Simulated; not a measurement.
Base system: PbTiO₃ (space group P4mm, No. 99; a = 3.8604 Å, c = 4.2601 Å).

Levels (PAW): PBEsol (420 eV, spin-orbit coupling left out); r2SCAN (500 eV, without spin-orbit coupling).

Its gap is 1.70 eV with PBEsol and 2.05 eV with r2SCAN.

One thing is altered: cell and atoms relaxed at a pressure of 9 GPa.

With PBEsol the gap becomes 1.53 eV.

Task: If the r2SCAN correction stayed the same, what would the r2SCAN gap be, and what does the r2SCAN run give?

Result: A rigid correction of +0.35 eV gives 1.88 eV. The r2SCAN run gives 1.87 eV, so the two effects roughly add.

Single points use the geometry relaxed with PBEsol. Spin-orbit coupling, missing from the scalar runs, can matter with Pb. Load acts through the strain it causes; cell and atoms are relaxed under it. No phonon test of stability was made. No other phases were tried under pressure. All final runs are without spin polarisation.
